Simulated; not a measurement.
Band offset of GaP/InP (001) on GaAs by the potential line-up, from a (001) superlattice of 4 double layers of GaP and 6 of InP (both in the zinc blende type), in-plane lattice that of GaAs; the cell holds Ga4P10In6. Offsets are the edge of InP less that of GaP.

Levels used, each named beside its values: PBE (plane waves to 420 eV, PAW); HSE06 (plane waves to 420 eV, PAW). Geometries and values that name no level are of the first. Scalar-relativistic, without spin–orbit coupling; PBE gaps are too small against experiment. Its k-point mesh 6×6×1, Fermi–Dirac width 0.01 eV. HSE06 ran on meshes of its own (5×5×4, 5×5×3); its edges and gaps are taken over the mesh and over extra points off it, mostly where PBE has its edges.

| quantity (eV) | GaP | InP |
|---|---|---|
| valence edge over the bulk's mean potential (HSE06) | 2.800 | 3.254 |
| conduction edge over the same (HSE06) | 4.474 | 4.508 |

In the superlattice the mean electrostatic potential energy in InP lies -0.468 eV against that in GaP (PBE).

Work out the offsets.

Valence: 3.254 − (2.800) + (-0.468) = -0.01 eV. Conduction: 4.508 − (4.474) + (-0.468) = -0.43 eV.
